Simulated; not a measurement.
Start from SnTe in the rock salt structure (space group Fm-3m, No. 225; a = 6.409 Å).

Computed with PBE (plane waves to 420 eV, PAW, no spin-orbit coupling).

For the base:

| Item | Result |
|---|---|
| Density | 6.21 g/cm³ |
| Band gap | 0.05 eV |

Modification: a negative pressure, −2 GPa.

**Question.** What happens to the density?

**Answer.** The density falls by 0.339 g/cm³, from 6.21 g/cm³ to 5.88 g/cm³.

**Question.** What does the calculation give for the band gap after the change?

**Answer.** The band gap increases by 0.15 eV to 0.20 eV.

Spin-orbit coupling, missing from these runs, inverts the band edges of rock salt SnTe at L, so with it the gap can at first shrink on expansion instead of growing. Load acts through the strain it causes; cell and atoms are relaxed under it. Stability against distortions was not tested. SnTe is truly a narrow-gap semiconductor, so errors of the functional and the missing spin-orbit coupling can be as large as the gap itself.

The program is a quantum-chemistry and plane-wave code.
